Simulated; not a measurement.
Consider HfO₂ (space group P4_2/nmc, No. 137; a = 3.5675 Å, c = 5.1667 Å). Axes: x, y, z lie along a, b, c of the conventional cell.

All numbers come from DFT with PBEsol, PAW potentials and a 420 eV plane-wave cutoff, no spin-orbit coupling, earlier PAW set.

Before the change:

* **Band gap**: 4.57 eV
* **Shortest interatomic distance**: 3.896 bohr

Now apply this change: biaxial strain −0.14 %, plane normal [001], relaxed out of plane (Cartesian); in-plane vectors clamped, the third vector and the atoms free.

Task: Predict the new band gap.

Result: The band gap remains 4.57 eV.

Task: What does the calculation give for the shortest interatomic distance after the change?

Result: The shortest interatomic distance hardly moves (3.893 bohr, against 3.896 bohr before).

With Hf present, leaving out spin-orbit coupling can change the band edges. Whether these cells are dynamically stable was not tested. This is not the structure that HfO2 has at room temperature and ambient pressure.
